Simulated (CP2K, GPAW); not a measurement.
A GPAW input for a self-consistent single point of NiSb (P1, 4 atoms in the cell) (DFT PBE, plane waves, GPAW PAW datasets PBE (gpaw-data 1.0.1)):

```python
from ase import Atoms
from ase.units import GPa
from gpaw import GPAW, PW

atoms = Atoms(['Ni', 'Ni', 'Sb', 'Sb'],
              cell=[[3.851077, 0.000000, 0.000000],
                    [-1.925538, 3.335130, 0.000000],
                    [0.000000, 0.000000, 5.013866]],
              scaled_positions=[[-0.006106, -0.003146, 0.001554],
                                [-0.001733, 0.001551, 0.503965],
                                [0.341592, 0.667607, 0.249633],
                                [0.666247, 0.333988, 0.744848]],
              pbc=True)

calc = GPAW(mode=PW(800),
            xc='PBE',
            kpts={'size': (5, 5, 4), 'gamma': True},
            occupations={'name': 'methfessel-paxton', 'width': 0.272, 'order': 0},
            nbands=-8,
            convergence={'forces': 0.001},
            symmetry={'symmorphic': False, 'tolerance': 0.0005},
            maxiter=100,
            txt='-')

atoms.calc = calc

energy = atoms.get_potential_energy()
print('Energy (eV):', round(energy, 6))
forces = atoms.get_forces()
print('Forces (eV/Ang):')
print(forces.round(5))
stress = atoms.get_stress()
print('Stress (GPa, Voigt):', (stress / GPa).round(4))
```

### Question
Write the same calculation as an input for CP2K.

### Answer
One input that does it (others would too):

```
&GLOBAL
  PROJECT calc
  RUN_TYPE ENERGY_FORCE
  PRINT_LEVEL MEDIUM
&END GLOBAL
&FORCE_EVAL
  METHOD Quickstep
  STRESS_TENSOR ANALYTICAL
  &DFT
    BASIS_SET_FILE_NAME BASIS_MOLOPT
    POTENTIAL_FILE_NAME GTH_POTENTIALS
    &QS
      METHOD GPW
      EPS_DEFAULT 1E-10
    &END QS
    &MGRID
      CUTOFF 600
      REL_CUTOFF 50
      NGRIDS 5
    &END MGRID
    &SCF
      SCF_GUESS ATOMIC
      EPS_SCF 1E-6
      MAX_SCF 100
      ADDED_MOS 8
      &DIAGONALIZATION
        ALGORITHM STANDARD
      &END DIAGONALIZATION
      &MIXING
        METHOD BROYDEN_MIXING
        ALPHA 0.3
        NBUFFER 8
        BETA 1.5
      &END MIXING
      &SMEAR ON
        METHOD GAUSSIAN
        SIGMA [eV] 0.272
      &END SMEAR
    &END SCF
    &KPOINTS
      SCHEME MONKHORST-PACK 5 5 4
      GAMMA_CENTERED T
    &END KPOINTS
    &XC
      &XC_FUNCTIONAL PBE
      &END XC_FUNCTIONAL
    &END XC
    &PRINT
      &MO
        EIGENVALUES T
        OCCUPATION_NUMBERS T
        NDIGITS 8
        FILENAME mo
        &EACH
          QS_SCF 0
        &END EACH
        ADD_LAST NUMERIC
      &END MO
      &MULLIKEN ON
      &END MULLIKEN
    &END PRINT
  &END DFT
  &SUBSYS
    &CELL
      ABC 3.85107700 3.85107630 5.01386600
      ALPHA_BETA_GAMMA 90.00000000 90.00000000 119.99999738
      PERIODIC XYZ
    &END CELL
    &COORD
      SCALED
      Ni      -0.00610600    -0.00314600     0.00155400
      Ni      -0.00173300     0.00155100     0.50396500
      Sb       0.34159200     0.66760700     0.24963300
      Sb       0.66624700     0.33398800     0.74484800
    &END COORD
    &KIND Ni
      BASIS_SET DZVP-MOLOPT-SR-GTH
      POTENTIAL GTH-PBE-q18
    &END KIND
    &KIND Sb
      BASIS_SET DZVP-MOLOPT-SR-GTH
      POTENTIAL GTH-PBE-q5
    &END KIND
  &END SUBSYS
  &PRINT
    &FORCES ON
    &END FORCES
    &STRESS_TENSOR ON
    &END STRESS_TENSOR
  &END PRINT
&END FORCE_EVAL
```

Basis settings and potentials, where a program has them, do not carry over. This input uses DFT PBE, GPW, DZVP-MOLOPT-SR-GTH basis, GTH-PBE potentials (GTH_POTENTIALS).

The starting cell comes from a database of computed structures (which also holds hypothetical and non-ambient phases and stackings), without a prior relaxation at this level. Its atoms were displaced at random from the sites of space group no. 194. For this run, on top of that: lattice scaled by 0.98.
